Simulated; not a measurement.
Consider CsPbBr₃ in the cubic perovskite structure (space group Pm-3m, No. 221; a = 6.003 Å). Axes: x, y, z lie along the cube axes.

Structures relaxed with DFT with PBE, PAW potentials and a 420 eV plane-wave cutoff, no spin-orbit coupling.

Base:

Simulated powder pattern, Cu Kα1, λ = 1.54056 Å (kinematic, ideal powder, no thermal factors, no anomalous dispersion; the 10 strongest lines at most, above 2 %, up to 2θ = 90°):

```csv
2θ (°),I/Imax (%),hkl
14.75,37,(100)
20.91,87,(110)
29.74,100,(200)
33.35,22,(210)
36.64,43,(211)
42.56,75,(220)
52.78,27,(222)
57.39,24,(321)
70.04,34,(420)
77.90,26,(422)
```

After one change:

Simulated powder pattern, Cu Kα1, λ = 1.54056 Å (kinematic, ideal powder, no thermal factors, no anomalous dispersion; the 10 strongest lines at most, above 2 %, up to 2θ = 90°):

```csv
2θ (°),I/Imax (%)
14.74,37
20.71,22
20.81,88
21.10,21
29.46,51
29.73,100
36.34,22
36.80,21
42.35,76
69.43,26
```

Question: What was done to the base?
A) biaxial strain +4.86 %, plane normal [001], relaxed out of plane
B) biaxial strain +2.29 %, plane normal [111], relaxed out of plane
C) biaxial strain +0.95 %, plane normal [110], relaxed out of plane
D) biaxial strain −0.70 %, plane normal [001], relaxed out of plane

Answer: C, biaxial strain +0.95 %, plane normal [110], relaxed out of plane. Its volume per atom is 43.70 Å³ against 43.26 Å³, and its space group is Cmmm (No. 65).

No phonon test of stability was made. Many cubic perovskites are stable only at high temperature; tilts and polar distortions were not tested. This is not the structure that CsPbBr3 has at room temperature and ambient pressure.
